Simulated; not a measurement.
Take MoSe₂ (space group P6_3/mmc, No. 194; a = 3.277 Å, c = 12.732 Å; layered, stacked along the Cartesian z axis) as the base.

(Cell as relaxed with PBE-D3(BJ).)

Levels (PAW): PBE-D3(BJ) (420 eV, without spin-orbit coupling); r2SCAN+rVV10 (500 eV, no spin-orbit coupling).

Each level relaxes its own structure.

| base | PBE-D3(BJ) | r2SCAN+rVV10 |
|---|---|---|
| volume per atom | 19.74 Å³ | 20.65 Å³ |
| lattice parameter a | 3.277 Å | 3.305 Å |
| band gap | 0.74 eV | 0.99 eV |

Perturbation: electrons 3.0×10^21 cm⁻³, on a uniform background at fixed cell.

```json
[
 {"quantity": "gap between the host's bands", "PBE-D3(BJ)": "0.72 eV", "r2SCAN+rVV10": "0.96 eV"},
 {"quantity": "Fermi level relative to the doped band's edge (positive inside the band; to 0.05 eV)", "PBE-D3(BJ)": "+0.40 eV", "r2SCAN+rVV10": "+0.30 eV"},
 {"quantity": "gap character", "PBE-D3(BJ)": "indirect, Γ → k = (0.188, 0.188, 0) in the run's primitive reciprocal basis", "r2SCAN+rVV10": "indirect, Γ → k = (0.188, 0.188, 0) in the run's primitive reciprocal basis"}
]
```

PBE-D3(BJ)'s gap between the host's bands lies below r2SCAN+rVV10's (0.72 against 0.96 eV); PBE-D3(BJ)'s Fermi level from band edge lies 0.10 eV above r2SCAN+rVV10's; the two agree on the gap character. Neither level is exact; r2SCAN+rVV10 is the comparison here, not a measurement.

Charged cell with a jellium background: band edges are those of the host's band count, energies are not comparable with the neutral cell, and many-body gap narrowing is missing. Whether these cells are dynamically stable was not tested.
